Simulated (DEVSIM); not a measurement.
## Schottky contact on n-type GaP

System: Schottky contact on n-type GaP, at 500 K.

| layer (left to right) | material | thickness (μm) | Nd (cm⁻³) | τn (s) | τp (s) |
|---|---|---|---|---|---|
| 1 | GaP | 1.40 | 2.7e16 | 2.9e-6 | 2.9e-6 |

Left contact: Schottky, work function 4.87 eV, emission velocity 3.6e6 cm/s. Right contact: ohmic. Voltage is applied to the left contact. Recombination: SRH at mid-gap, radiative, Auger. Mobility is μmin + (μ − μmin)/(1 + (N/Nref)^α).

This is a model device: material constants are rounded textbook-type values typed into the input, and sizes, dopings and lifetimes were drawn at random. Values at 300 K; Nc and Nv go as T^1.5, mobilities as T to minus their exponent, the gap by Varshni's rule with the affinity fixed.

```csv
parameter,GaP
gap (eV),2.26
affinity (eV),3.8
permittivity,11.1
Nc (cm⁻³),1.8e19
Nv (cm⁻³),1.9e19
μn (cm²/Vs),250
μp (cm²/Vs),150
"μn,min",10
"μp,min",10
"Nref,n",4.4e18
"Nref,p",1e18
αn,0.8
αp,0.85
T exponent of μn,1.6
T exponent of μp,1.98
B (cm³/s),1e-13
Cn (cm⁶/s),1e-30
Cp (cm⁶/s),1e-30
Varshni α (eV/K),0.00058
Varshni β (K),372
```

Model (solved in DEVSIM): 1D drift-diffusion, Boltzmann statistics, complete ionisation; no tunnelling, impact ionisation, image-force lowering or self-heating. Metal contacts follow the ideal Schottky-Mott rule: no Fermi-level pinning, no interface dipoles.

```json
{
  "potential_step_across_the_device_at_zero_bias": "0.757 V",
  "largest_field_in_the_device_at_zero_bias": "79000 V/cm",
  "Dark forward voltage at 1 A/cm²": "0.363 V",
  "Dark forward voltage at 100 A/cm²": "0.601 V"
}
```

Small-signal capacitance in reverse bias (quasi-static):

```csv
V (V),C (nF/cm²)
-0.2,48.2
-0.5,41.8
-1,35.2
-1.5,31.0
-2,28.0
-3,23.9
-4,21.2
-5,19.3
-6.5,17.2
-8,15.6
-10,14.1
```

Dark forward current:

```tsv
V (V)	J (A/cm²)
0.05	0.00055
0.10	0.0023
0.15	0.0077
0.20	0.025
0.25	0.078
0.30	0.24
0.35	0.75
0.40	2.3
0.45	6.8
0.50	19
0.55	47
0.60	99
0.65	180
0.70	270
0.75	390
0.80	510
0.85	640
0.90	780
0.95	920
1.00	1100
1.05	1200
1.10	1400
1.15	1500
1.20	1700
1.25	1800
1.30	2000
1.35	2100
```
